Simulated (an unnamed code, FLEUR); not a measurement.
A FLEUR input for a self-consistent single point of ScRu₃C (Pm-3m, 5 atoms in the cell) (DFT, PBEsol, all-electron FLAPW (FLEUR), scalar-relativistic valence):

Input of the input generator:

```
ScRu3C crystal
&input film=f /
1.0000000000 0.0000000000 0.0000000000
0.0000000000 1.0000000000 0.0000000000
0.0000000000 0.0000000000 1.0000000000
7.5212687130
1.0 1.0 1.0

5
21 0.0000000000 0.0000000000 0.0000000000
44 0.0000000000 0.5000000000 0.5000000000
44 0.5000000000 0.0000000000 0.5000000000
44 0.5000000000 0.5000000000 0.0000000000
6 0.5000000000 0.5000000000 0.5000000000

&comp jspins=1 /
&exco xctyp='PBEs' /
&kpt div1=7 div2=7 div3=7 /
&end /
```

```xml
<?xml version="1.0" encoding="UTF-8" standalone="no"?>
<fleurInput fleurInputVersion="0.39">
   <comment>
      ScRu3C crystal                                                                                      
   </comment>
   <calculationSetup>
      <cutoffs Kmax="4.6" Gmax="16.1" GmaxXC="16.1" numbands="0"/>
      <scfLoop itmax="80" minDistance="0.00001" maxIterBroyd="15" imix="Anderson" alpha="0.05" precondParam="0.0" spinf="2.0"/>
      <coreElectrons ctail="T" frcor="F" kcrel="0" coretail_lmax="0"/>
      <xcFunctional name="PBEs" relativisticCorrections="F"/>
      <magnetism jspins="1"/>
      <soc l_soc="F" theta="0.0" phi="0.0" spav="F"/>
      <expertModes spex="0" secvar="F"/>
      <geometryOptimization l_f="T" forcealpha="1.0" forcemix="BFGS" epsdisp="0.00001" epsforce="0.00001"/>
      <ldaU l_linMix="F" mixParam="0.05" spinf="1.0"/>
   </calculationSetup>
   <cell>
      <bzIntegration valenceElectrons="57.0" mode="hist" fermiSmearingEnergy="0.00367493">
         <kPointListSelection listName="default-1"/>
         <!-- k-points included here -->
         <xi:include xmlns:xi="http://www.w3.org/2001/XInclude" href="kpts.xml"> </xi:include>
      </bzIntegration>
      <!-- symmetry operations included here -->
      <xi:include xmlns:xi="http://www.w3.org/2001/XInclude" href="sym.xml"> </xi:include>
      <bulkLattice scale="1.0">
         <bravaisMatrix>
            <row-1>    7.5212687130000004     0.0000000000000000     0.0000000000000000</row-1>
            <row-2>    0.0000000000000000     7.5212687130000004     0.0000000000000000</row-2>
            <row-3>    0.0000000000000000     0.0000000000000000     7.5212687130000004</row-3>
         </bravaisMatrix>
      </bulkLattice>
   </cell>
   <atomSpecies>
      <species name="Scandium (Sc)" element="Sc" atomicNumber="21">
         <mtSphere radius="2.68" gridPoints="925" logIncrement="0.013"/>
         <atomicCutoffs lmax="10" lnonsphr="8"/>
         <electronConfig flipSpins="F">
            <coreConfig>(1s1/2) (2s1/2) (2p1/2) (2p3/2)</coreConfig>
            <valenceConfig>(3s1/2) (3p1/2) (3p3/2) (4s1/2) (3d3/2) (3d5/2)</valenceConfig>
            <stateOccupation state="(3d3/2)" spinUp="0.2" spinDown="0.2"/>
            <stateOccupation state="(3d5/2)" spinUp="0.3" spinDown="0.3"/>
         </electronConfig>
         <energyParameters s="4" p="4" d="3" f="4"/>
         <lo type="SCLO" l="0" n="3" eDeriv="0"/>
         <lo type="SCLO" l="1" n="3" eDeriv="0"/>
      </species>
      <species name="Ruthenium (Ru)" element="Ru" atomicNumber="44">
         <mtSphere radius="2.29" gridPoints="791" logIncrement="0.016"/>
         <atomicCutoffs lmax="8" lnonsphr="6"/>
         <electronConfig flipSpins="F">
            <coreConfig>(1s1/2) (2s1/2) (2p1/2) (2p3/2) (3s1/2) (3p1/2) (3p3/2) (4s1/2) (3d3/2) (3d5/2)</coreConfig>
            <valenceConfig>(4p1/2) (4p3/2) (5s1/2) (4d3/2) (4d5/2)</valenceConfig>
            <stateOccupation state="(5s1/2)" spinUp="0.5" spinDown="0.5"/>
            <stateOccupation state="(4d3/2)" spinUp="1.4" spinDown="1.4"/>
            <stateOccupation state="(4d5/2)" spinUp="2.1" spinDown="2.1"/>
         </electronConfig>
         <energyParameters s="5" p="5" d="4" f="4"/>
         <lo type="SCLO" l="1" n="4" eDeriv="0"/>
      </species>
      <species name="Carbon (C)" element="C" atomicNumber="6">
         <mtSphere radius="1.29" gridPoints="447" logIncrement="0.023"/>
         <atomicCutoffs lmax="6" lnonsphr="4"/>
         <electronConfig flipSpins="F">
            <coreConfig>(1s1/2)</coreConfig>
            <valenceConfig>(2s1/2) (2p1/2) (2p3/2)</valenceConfig>
            <stateOccupation state="(2p1/2)" spinUp="0.3333333333333" spinDown="0.3333333333333"/>
            <stateOccupation state="(2p3/2)" spinUp="0.6666666666667" spinDown="0.6666666666667"/>
         </electronConfig>
         <energyParameters s="2" p="2" d="3" f="4"/>
      </species>
   </atomSpecies>
   <atomGroups>
      <atomGroup species="Scandium (Sc)">
         <relPos label="                   1">.0000000000 .0000000000 .0000000000</relPos>
         <force calculate="T" relaxXYZ="TTT"/>
      </atomGroup>
      <atomGroup species="Ruthenium (Ru)">
         <relPos label="                   2">.0000000000 1.000/2.000 1.000/2.000</relPos>
         <relPos label="                   3">1.000/2.000 .0000000000 1.000/2.000</relPos>
         <relPos label="                   4">1.000/2.000 1.000/2.000 .0000000000</relPos>
         <force calculate="T" relaxXYZ="TTT"/>
      </atomGroup>
      <atomGroup species="Carbon (C)">
         <relPos label="                   5">1.000/2.000 1.000/2.000 1.000/2.000</relPos>
         <force calculate="T" relaxXYZ="TTT"/>
      </atomGroup>
   </atomGroups>
   <output dos="F" band="F" slice="F">
      <checks vchk="F" cdinf="F"/>
      <bandDOS minEnergy="-.5*Htr" maxEnergy="0.5*Htr" sigma="0.015" storeEVData="T"/>
      <vacuumDOS vacdos="F" integ="F" star="F" nstars="0" locx1="0.0" locy1="0.0" locx2="0.0" locy2="0.0" nstm="0" tworkf="0.0"/>
      <unfoldingBand unfoldBand="F" supercellX="1" supercellY="1" supercellZ="1"/>
      <plotting iplot="0" polar="F">
         <plot TwoD="T" vec1="  1.0  0.0  0.0" vec2="  0.0  1.0  0.0" vec3="  0.0  0.0  1.0" zero="  0.0  0.0  0.0" file="plot"/>
      </plotting>
      <chargeDensitySlicing numkpt="0" minEigenval="0.0" maxEigenval="0.0" nnne="0" pallst="F"/>
      <specialOutput eonly="F"/>
      <magneticCircularDichroism mcd="F" energyLo="-10.0" energyUp="0.0"/>
   </output>
  <!-- We include the file relax.xml here to enable relaxations (see documentation) -->
  <xi:include xmlns:xi="http://www.w3.org/2001/XInclude" href="relax.xml"> <xi:fallback/> </xi:include>
</fleurInput>
```

Task: Give the unnamed-code input for the same structure, mesh, smearing and functional.

Result: This is the input that was run; spellings and numerical settings could be chosen otherwise.

Unnamed-code input:
```yaml
# ScRu3C
crystal:
  lattice:
    - [3.980084, 0.000000, 0.000000]
    - [0.000000, 3.980084, 0.000000]
    - [0.000000, 0.000000, 3.980084]
  atoms:
    - { symbol: Sc, position: [0.000000, 0.000000, 0.000000] }
    - { symbol: Ru, position: [0.000000, 0.500000, 0.500000] }
    - { symbol: Ru, position: [0.500000, 0.000000, 0.500000] }
    - { symbol: Ru, position: [0.500000, 0.500000, 0.000000] }
    - { symbol: C, position: [0.500000, 0.500000, 0.500000] }
kpoints:
  mp_grid:
    grid: [7, 7, 7]
hamiltonian:
  xc: pbesol
  pseudopotentials:
    paw: { folder: ./paw }
    kind: paw
scf:
  occupations:
    method: fermi_dirac
    width: 0.1
output:
  forces: true
  eigenvalues: true
  stress: true
```

Basis settings and potentials, where a program has them, do not carry over. This input uses DFT, PBEsol, plane waves, PAW files made with PBE.

The starting cell comes from a database of computed structures (which also holds hypothetical and non-ambient phases and stackings), without a prior relaxation at this level. For this run, on top of that: lattice scaled by 0.98.
